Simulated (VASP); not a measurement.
KCl: band gap against strain

KCl (rock salt, Fm-3m, 30.535 Å³/atom and stress up to 0.03 GPa in the relaxed cell, cube axes along x, y and z) under an equal strain ε along x and y, with z held. PBEsol in VASP (plane waves, PAW), 480 eV, 8×8×8 Γ-centred mesh, Gaussian smearing 0.05 eV; ions are relaxed, or left where forces stay under 0.02 eV/Å, within the symmetry of each cell. Gaps are the smallest on the run's k-mesh, which can miss an edge that lies off it, without spin-orbit coupling; in all rows the valence edge lies at Γ and the conduction edge at Γ.

Here s stands for strain and Eg for gap.

```
strain (%)  gap (eV)
----------  --------
0.00           5.086
0.50           5.051
1.00           5.018
1.50           4.985
3.00               ?
```

Q: Fit Eg against s with a straight line, and predict the withheld value at s = 3.00.

A: Means: s 0.75000, Eg 5.0350. About the means, the sum of products is -0.084000 and the sum of squares of s is 1.2500; the slope is their ratio. Least squares gives Eg = 5.0854 - 0.06720·s. Residuals (row less fit): 0.0006, -0.0008, -0.0002, 0.0004; standard error 0.0008 (degrees of freedom: 2). Over these rows the gap moves by -6.72 ± 0.07 eV per unit strain. At the withheld row, Eg = 5.0854 - 0.06720 × 3.0 = 4.8838 eV. The calculation gives 4.890 eV, 0.0062 eV above the prediction (3.2 % of the range of Eg in the table). The row lies outside the fitted rows, so this is an extrapolation. From the scatter of the fitted rows alone, a prediction at this place has a standard error of 0.0018 eV, so the miss is 3.4 times that.

A polynomial of degree 2 through the 6 other runs of the series gives 4.890 there, so most of the miss is curvature that the fit leaves out. Rows are the converged runs of the series near zero and its far end, less any whose ions stayed unrelaxed beside relaxed ones; series whose fitted rows scatter by over a few per cent of the range, as at a crossing or softening among them, aren't shown in this form. Most that stay on the fit to the last digits aren't either.
